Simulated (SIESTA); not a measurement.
SIESTA run on Sr (P6_3/mmc, 2 atoms in the cell): self-consistent single point.

Computed with GGA PBEsol, numerical atomic orbitals DZP, PseudoDojo PBEsol standard norm-conserving potentials (rewritten from UPF to PSML) run with SIESTA.

The change in words: lattice scaled by 0.98. Reference geometry:
```xyz
2
Lattice="4.2586 0.0000 0.0000 -2.1293 3.6881 0.0000 0.0000 0.0000 6.9748" Properties=species:S:1:pos:R:3 pbc="T T T"
Sr     0.0000     2.4587     1.7437
Sr     2.1293     1.2294     5.2311
```

Reference input (self-consistent single point, DFT, GGA PBEsol, numerical atomic orbitals DZP, PseudoDojo PBEsol standard norm-conserving potentials (rewritten from UPF to PSML)): XC.functional = GGA; XC.authors = PBEsol; potentials = PseudoDojo PBEsol standard; PAO.BasisSize = DZP; PAO.EnergyShift = 0.005 Ry; MeshCutoff = 350 Ry; kgrid.MonkhorstPack = 12 12 7; OccupationFunction = MP; OccupationMPOrder = 0; ElectronicTemperature = 0.272 eV; MaxSCFIterations = 150; SCF.Mixer.Method = Pulay. This run's input differs from it in these lines:

```diff
@@ -11,5 +11,5 @@
 %block LatticeVectors
-     4.258618000    0.000000000    0.000000000
-    -2.129309000    3.688071000    0.000000000
-     0.000000000    0.000000000    6.974819000
+     4.173446000    0.000000000    0.000000000
+    -2.086723000    3.614310000    0.000000000
+     0.000000000    0.000000000    6.835323000
 %endblock LatticeVectors
@@ -17,4 +17,4 @@
 %block AtomicCoordinatesAndAtomicSpecies
-    -0.000002129    2.458715229    1.743704750  1
-     2.129311129    1.229355771    5.231114250  1
+    -0.000002087    2.409541205    1.708830750  1
+     2.086725087    1.204768795    5.126492250  1
 %endblock AtomicCoordinatesAndAtomicSpecies
```

Log, with long lists cut:

```
        iscf     Eharris(eV)        E_KS(eV)     FreeEng(eV)     dDmax    Ef(eV) dHmax(eV)
   scf:    1    -1852.093062    -1858.904822    -1858.965446  0.707712 -3.080555  1.532572
   scf:    2    -1858.934707    -1858.919869    -1858.980557  0.027777 -3.089264  1.340287
   scf:    3    -1859.005277    -1858.967172    -1859.028164  0.171615 -3.147298  0.013105
   scf:    4    -1858.966818    -1858.967012    -1859.028021  0.010906 -3.153399  0.076301
   scf:    5    -1858.967307    -1858.967173    -1859.028174  0.007947 -3.151389  0.004403
   scf:    6    -1858.967171    -1858.967172    -1859.028175  0.000412 -3.151262  0.000417
mix: Pulay -- inversion failed, > SVD [rank/size] 3 / 5
   scf:    7    -1858.967172    -1858.967172    -1859.028175  0.000046 -3.151274  0.000006
SCF Convergence by DM+H criterion
max |DM_out - DM_in|         :     0.0000464225
max |H_out - H_in|      (eV) :     0.0000062429
SCF cycle converged after 7 iterations

Using DM_out to compute the final energy and forces

siesta: E_KS(eV) =            -1858.9672

siesta: E_KS - E_eggbox =     -1858.9672

siesta: Atomic forces (eV/Ang):
     1    0.000002   -0.000001   -0.000000
     2   -0.000002    0.000001   -0.000000
   Tot    0.000000   -0.000000   -0.000000
   Max    0.000002
   Res    0.000001    sqrt( Sum f_i^2 / 3N )
   Max    0.000002    constrained

Stress tensor Voigt[x,y,z,yz,xz,xy] (kbar):      -57.04      -57.04      -54.33       -0.00       -0.00        0.00
(Free)E + p*V (eV/cell)    -1855.4156
Target enthalpy (eV/cell)    -1859.0282

siesta: Program's energy decomposition (eV):
siesta: FreeEng =     -1859.028175

   [... lines left out ...]
siesta:    -0.035602    0.000000   -0.000000
siesta:     0.000000   -0.035601    0.000000
siesta:    -0.000000   -0.000000   -0.033911

siesta: Cell volume =        103.104884 Ang**3

siesta: Pressure (static):
siesta:                Solid            Molecule  Units
siesta:           0.00038161          0.00038161  Ry/Bohr**3
siesta:           0.03503805          0.03503807  eV/Ang**3
siesta:          56.13714203         56.13716991  kBar
```

The run converged in 7 iterations. Against the reference run the free energy goes up by 93.6 meV/atom and the pressure goes from 3.78 to 5.61 GPa.

The starting cell comes from a database of computed structures (which also holds hypothetical and non-ambient phases and stackings), without a prior relaxation at this level. Its lattice was rescaled by a random factor within 2.5 % of one. For this run, on top of that: lattice scaled by 0.98. The DZP basis generated here has only s and p functions on Sr. It lacks the d functions that matter to bonding in this metal, which makes the pressure far too high, so the pressures and the energy rise on compression are largely basis error and not what PBEsol gives with a complete basis. With a pressure of about 6 GPa the cell is away from its equilibrium volume at this level.
